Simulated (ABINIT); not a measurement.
# ABINIT run on RbBH4 (F-43m, 6 atoms in the cell): self-consistent single point

Computed with PBEsol, norm-conserving pseudopotentials (PseudoDojo nc-sr-04 PBEsol standard) (plane waves; ABINIT).

Input:

```
# RbBH4, PseudoDojo nc-sr-04 PBEsol standard
pp_dirpath "./"
pseudos "Rb.upf, B.upf, H.upf"
acell 3*1.0
rprim
         0.0000000000    6.5256778426    6.5256778426
         6.5256778426    0.0000000000    6.5256778426
         6.5256778426    6.5256778426    0.0000000000
natom 6
ntypat 3
znucl 37 5 1
typat 1 2 3 3 3 3
xcart
         0.0000000000    0.0000000000    0.0000000000
         6.5256778426    6.5256778426    6.5256778426
         7.8623976919    7.8623976919    7.8623976919
         7.8623976919    5.1889579933    5.1889579933
         5.1889579933    5.1889579933    7.8623976919
         5.1889579933    7.8623976919    5.1889579933
ecut 1034 eV
occopt 1
nband 12
kptopt 1
ngkpt 6 6 6
nshiftk 1
shiftk 0 0 0
nstep 100
tolvrs 1.0e-11
diemac 12
prtwf 0
prtden 0
enunit 2
```

Log, with long lists cut:

```
 Symmetries : space group F-4 3 m (#216); Bravais cF (face-center cubic)

 -outvars: echo values of preprocessed input variables --------
            acell      1.0000000000E+00  1.0000000000E+00  1.0000000000E+00 Bohr
           diemac      1.20000000E+01
             ecut      3.79988025E+01 Hartree
           enunit           2
              ixc     -116133
         kptrlatt        6    0    0      0    6    0      0    0    6
          kptrlen      5.53722127E+01
            natom           6
            nband          12
            ngfft          54      54      54
             nkpt          16
            nstep         100
             nsym          24
           ntypat           3
            rprim      0.0000000000E+00  6.5256778426E+00  6.5256778426E+00
                       6.5256778426E+00  0.0000000000E+00  6.5256778426E+00
                       6.5256778426E+00  6.5256778426E+00  0.0000000000E+00
          spgroup         216
           tolvrs      1.00000000E-11
            typat      1  2  3  3  3  3
             xred      0.0000000000E+00  0.0000000000E+00  0.0000000000E+00
                       5.0000000000E-01  5.0000000000E-01  5.0000000000E-01
                       6.0242000000E-01  6.0242000000E-01  6.0242000000E-01
                       1.9273999999E-01  6.0242000000E-01  6.0242000000E-01
                       6.0242000000E-01  6.0242000000E-01  1.9273999999E-01
                       6.0242000000E-01  1.9273999999E-01  6.0242000000E-01
            znucl       37.00000    5.00000    1.00000

== DATASET  1 ==================================================================

 Real(R)+Recip(G) space primitive vectors, cartesian coordinates (Bohr,Bohr^-1):
 R(1)=  0.0000000  6.5256778  6.5256778  G(1)= -0.0766204  0.0766204  0.0766204
 R(2)=  6.5256778  0.0000000  6.5256778  G(2)=  0.0766204 -0.0766204  0.0766204
 R(3)=  6.5256778  6.5256778  0.0000000  G(3)=  0.0766204  0.0766204 -0.0766204
 Unit cell volume ucvol=  5.5578508E+02 bohr^3
 Angles (23,13,12)=  6.00000000E+01  6.00000000E+01  6.00000000E+01 degrees

 getcut: wavevector=  0.0000  0.0000  0.0000  ngfft=  54  54  54
         ecut(hartree)=     37.999   => boxcut(ratio)=   2.10937

12 -116133 2 -1 2280                          pspcod,pspxc,lmax,lloc,mmax
     nproj     2     2     2

12 -116133 1 -1 1534                          pspcod,pspxc,lmax,lloc,mmax
     nproj     2     2     0

12 -116133 1 -1 1180                          pspcod,pspxc,lmax,lloc,mmax
     nproj     2     1     0

   6.25770144E+02                                ecore*ucvol(ha*bohr**3)

_setup2: Arith. and geom. avg. npw (full set) are    6216.912    6216.890

--- !BeginCycle
solver: {iscf: 7, nstep: 100, nline: 4, wfoptalg: 0, }
tolerances: {tolvrs: 1.00E-11, }
...

     iter   Etot(hartree)      deltaE(h)  residm     vres2
 ETOT  1  -32.230201762549    -3.223E+01 3.819E-02 1.775E+03
 ETOT  2  -32.353331412929    -1.231E-01 5.402E-03 7.721E+01
 ETOT  3  -32.362445275641    -9.114E-03 6.445E-03 1.116E+01
 ETOT  4  -32.363159690600    -7.144E-04 4.732E-03 1.074E-01
 ETOT  5  -32.363169153591    -9.463E-06 3.909E-03 4.362E-03
 ETOT  6  -32.363169245572    -9.198E-08 5.524E-04 3.665E-04
 ETOT  7  -32.363169255784    -1.021E-08 4.768E-04 4.386E-05
 ETOT  8  -32.363169256519    -7.355E-10 2.019E-04 1.905E-06
 ETOT  9  -32.363169256550    -3.077E-11 1.196E-04 5.359E-08
 ETOT 10  -32.363169256550     7.105E-14 6.847E-05 1.582E-09
 ETOT 11  -32.363169256551    -1.052E-12 3.813E-05 1.056E-10
 ETOT 12  -32.363169256550     1.528E-12 2.178E-05 1.749E-12

 At SCF step   12       vres2   =  1.75E-12 < tolvrs=  1.00E-11 =>converged.

 Cartesian components of stress tensor (hartree/bohr^3)
  sigma(1 1)= -8.16221798E-06  sigma(3 2)=  0.00000000E+00
  sigma(2 2)= -8.16221798E-06  sigma(3 1)=  0.00000000E+00
  sigma(3 3)= -8.16221798E-06  sigma(2 1)=  0.00000000E+00

 ----iterations are completed or convergence reached----

 reduced coordinates (array xred) for    6 atoms
       0.000000000000      0.000000000000      0.000000000000
       0.500000000000      0.500000000000      0.500000000000
       0.602420000002      0.602420000002      0.602420000002
       0.192739999995      0.602420000002      0.602420000002
       0.602420000002      0.602420000002      0.192739999995
       0.602420000002      0.192739999995      0.602420000002
 cartesian forces (eV/Angstrom) at end:
    1     -0.00000000000000    -0.00000000000000    -0.00000000000000
    2     -0.00000000000000    -0.00000000000000    -0.00000000000000
    3      0.11138492418275     0.11138492418275     0.11138492418275
    4      0.11138492418275    -0.11138492418275    -0.11138492418275
    5     -0.11138492418275    -0.11138492418275     0.11138492418275
    6     -0.11138492418275     0.11138492418275    -0.11138492418275
 frms,max,avg= 9.0945410E-02 1.1138492E-01   0.000E+00  0.000E+00  0.000E+00 e/A
 length scales=  1.000000000000  1.000000000000  1.000000000000 bohr
              =  0.529177208590  0.529177208590  0.529177208590 angstroms
 Fermi (or HOMO) energy (hartree) =  -0.10200   Average Vxc (hartree)=  -0.27575
 Eigenvalues (hartree) for nkpt=  16  k points:
 kpt#   1, nband= 12, wtk=  0.00463, kpt=  0.0000  0.0000  0.0000 (reduced coord)
  -0.97048   -0.38533   -0.38533   -0.38533   -0.31200   -0.10200   -0.10200   -0.10200
   0.12464    0.17412    0.17412    0.17412
 prteigrs : prtvol=0 or 1, do not print more k-points.

 Fermi (or HOMO) energy (eV) =  -2.77565   Average Vxc (eV)=  -7.50364
 Eigenvalues (   eV  ) for nkpt=  16  k points:
 kpt#   1, nband= 12, wtk=  0.00463, kpt=  0.0000  0.0000  0.0000 (reduced coord)
 -26.40814  -10.48537  -10.48537  -10.48537   -8.49005   -2.77565   -2.77565   -2.77565
   3.39162    4.73815    4.73815    4.73815
 prteigrs : prtvol=0 or 1, do not print more k-points.

--- !EnergyTerms
comment             : Components of total free energy in Hartree
kinetic             :  1.15740577489447E+01
hartree             :  6.60298365719140E+00
xc                  : -9.62370525178906E+00
Ewald energy        : -2.01879432383144E+01
psp_core            :  1.12592108852281E+00
local_psp           : -2.03628666823930E+01
non_local_psp       : -1.49161657871191E+00
total_energy        : -3.23631692565495E+01
total_energy_eV     : -8.80646621566120E+02
band_energy         : -5.56242469146160E+00
...

-Cartesian components of stress tensor (GPa)         [Pressure=  2.4014E-01 GPa]
- sigma(1 1)= -2.40140703E-01  sigma(3 2)=  0.00000000E+00
- sigma(2 2)= -2.40140703E-01  sigma(3 1)=  0.00000000E+00
- sigma(3 3)= -2.40140703E-01  sigma(2 1)=  0.00000000E+00

 Calculation completed.
```

The run converged in 12 iterations.

The starting cell comes from a database of computed structures (which also holds hypothetical and non-ambient phases and stackings), without a prior relaxation at this level.

Cost on one core of a shared machine: roughly 80 s.
